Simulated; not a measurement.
# Unnamed-code run on ZrS2 (P-3m1, 3 atoms in the cell): self-consistent single point

Computed with PBE (plane waves, PAW; the unnamed code).

Input:

Unnamed-code input:
```yaml
# ZrS2
crystal:
  lattice:
    - [1.83549000, -3.17916200, 0.00000000]
    - [1.83549000, 3.17916200, 0.00000000]
    - [0.00000000, 0.00000000, 5.83746000]
  atoms:
    - { symbol: Zr, position: [0.00000000, 0.00000000, 0.00000000] }
    - { symbol: S, position: [0.33333333, 0.66666667, 0.25000000] }
    - { symbol: S, position: [0.66666667, 0.33333333, 0.75000000] }
basis:
  ecutwfc: 420.0 eV
kpoints:
  mp_grid: { grid: [8, 8, 4] }
hamiltonian:
  xc: pbe
  pseudopotentials: { kind: paw }
scf:
  occupations: { method: fermi_dirac, width: 0.02 eV }
output:
  forces: true
  eigenvalues: true
  stress: true
```

Log, with long lists cut:

```
WARN dft: RAYON_NUM_THREADS=1 ignored (pool sized by the plan → 1); use --threads N
Pseudopotentials: kind: paw
Pseudopotential: Zr, paw, valence charge 12
Pseudopotential: S, paw, valence charge 6
Crystal: 3 atoms, lattice volume = 68.127 Å³
Basis set: ecut = 420 eV, 1339 PW (Γ), exchange–correlation on 50×50×80 points (8 copies of the dense FFT grid, shifted against one another)
Bands: 16, of which v1, the nominal top of the filled ones, is band 12 counted from 1 (11 counted from 0)
Symmetry: 12 space group operations
Space group: P-3m1 (ITA 164), of the structure as read, at distance tolerance 4.1e-5 Å
k-points: 35 of 256
Initial density: superposition of atomic densities (neutral atoms: chi_scale 0, normalization atom), corrected by the library's trained network
Initial wavefunctions: pseudopotential atomic-orbital guess
Eigensolver: davidson
Functional: x = pbe(κ = 0.804, μ = 0.2195149727645171), c = pbe(β = 0.06672455060314922)
SCF iter   1: F=—  HF=-5992.612214 eV  |F-HF|=—  |Δ(HF+E_count)|=         —  Δρ=1.35e-3  dr2=1.75e-3  ethr=1.77e-3  ⟨swp⟩=6.2  Hψ=3105  notcnv=0
all-band conjugate gradients solve this SCF's bands
preconditioner: auto → Resta (q_TF=auto, 2.293 Å⁻¹)
SCF iter   2: F=—  HF=-5992.611449 eV  |F-HF|=—  |Δ(HF+E_count)|=   7.65e-4  Δρ=6.99e-4  dr2=3.48e-4  ethr=7.27e-6  ⟨swp⟩=2.1  Hψ=1145  notcnv=0
SCF iter   3: F=—  HF=-5992.611619 eV  |F-HF|=—  |Δ(HF+E_count)|=   1.69e-4  Δρ=1.58e-4  dr2=1.56e-5  ethr=1.45e-6  ⟨swp⟩=2.0  Hψ=780  notcnv=0
SCF iter   4: F=—  HF=-5992.611718 eV  |F-HF|=—  |Δ(HF+E_count)|=   9.95e-5  Δρ=4.87e-5  dr2=2.25e-6  ethr=6.49e-8  ⟨swp⟩=2.2  Hψ=828  notcnv=0
SCF iter   5: F=—  HF=-5992.611720 eV  |F-HF|=—  |Δ(HF+E_count)|=   1.62e-6  Δρ=1.21e-5  dr2=1.96e-7  ethr=9.39e-9  ⟨swp⟩=2.0  Hψ=787  notcnv=0
SCF iter   6: F=-5992.611720 eV  HF=-5992.611720 eV  |F-HF|=2.00e-8  |Δ(HF+E_count)|=   1.49e-7  Δρ=5.41e-6  dr2=4.47e-8  ethr=4.17e-10  ⟨swp⟩=4.8  Hψ=2055  notcnv=0
SCF 1 converged in 6 iterations: F = -5992.611720 eV  dr2 = 4.47e-8
SCF converged after 6 iterations
Free energy (F): -5992.611720 eV
Harris-Foulkes:  -5992.611720 eV  (|F-HF|=2.00e-8)
Internal energy: -5992.611720 eV  (E = F + TS)
E sigma→0 (E₀):  -5992.611720 eV
Fermi energy:    7.572714 eV
--- Per-component energies (eV) ---
  E_band       = -164.729806
  E_kinetic    = 546.106668
  E_local      = -1277.513551  (includes V_loc(G=0)·N_el)
  E_nonlocal   = 134.598024
  E_hartree    = 443.998425
  E_xc         = -356.699774
  E_vxc        = -366.746651  (∫ρ·V_xc dr)
  E_paw        = -4153.801991  (= ΣΔE_a)
  E_vpaw       = -89.176101  (= ΣTr[D̂ρ^β])
  E_aug_tail   = 0.000027  (compensation charges beyond the density's cutoff)
  E_ewald      = -1329.299547
  E_smearing   = -0.000000  (= −TS)
  E_closure    = -0.000000  (closes the sum)
  Σ components = -5992.611720   (vs F -5992.611720, Δ=0.00e0)
--- Forces (eV/Å), atoms counted from 1 ---
  atom   1  Zr    -0.00000000     0.00000000     0.00000000
  atom   2  S      0.00000000    -0.00000000    -0.14802855
  atom   3  S     -0.00000000     0.00000000     0.14802855
  max |Σ_I F_I| component: 2.78e-17 eV/Å
--- Stress (GPa, compression-positive) ---
        0.442571       0.000000      -0.000000
        0.000000       0.442571       0.000000
       -0.000000       0.000000       1.015697
  P = ⅓ Tr σ = 0.6336 GPa (6.336 kbar)
  The stress holds the Pulay correction. Without it, at fixed plane waves, as pw.x and ABINIT print it: P = 0.6175 GPa
--- Band table (eV; the first three rows and the last of 35) ---
  k-point 0: bands = ["-41.9303", "-19.9881", "-19.8386", "-19.8386", "-5.6156", "-4.1170", "2.6515", "4.3230", "4.3230", "6.9889", "6.9889", "7.1743", "8.6493", "8.6493", "9.3880", "11.8866"]
  k-point 1: bands = ["-41.9303", "-19.9884", "-19.8386", "-19.8386", "-5.4917", "-4.3154", "3.1021", "4.3463", "4.3463", "6.2852", "6.9072", "6.9072", "8.6292", "8.6292", "9.6312", "12.0929"]
  k-point 2: bands = ["-41.9303", "-19.9888", "-19.8386", "-19.8386", "-5.3137", "-4.5640", "3.8286", "4.3705", "4.3705", "5.2617", "6.8276", "6.8276", "8.6086", "8.6086", "9.7427", "12.3154"]
  k-point 34: bands = ["-41.9097", "-20.0469", "-19.9764", "-19.9256", "-4.4331", "-4.2225", "3.2938", "3.6156", "4.3985", "4.8629", "5.2316", "5.6105", "9.1206", "10.0054", "10.1186", "12.2041"]
```

The run converged in 6 iterations.

The starting cell has typed, rounded lattice constants, without a prior relaxation at this level. Its lattice was rescaled by up to half a per cent. The unnamed code's pressure includes its estimate of the finite-basis (Pulay) stress.
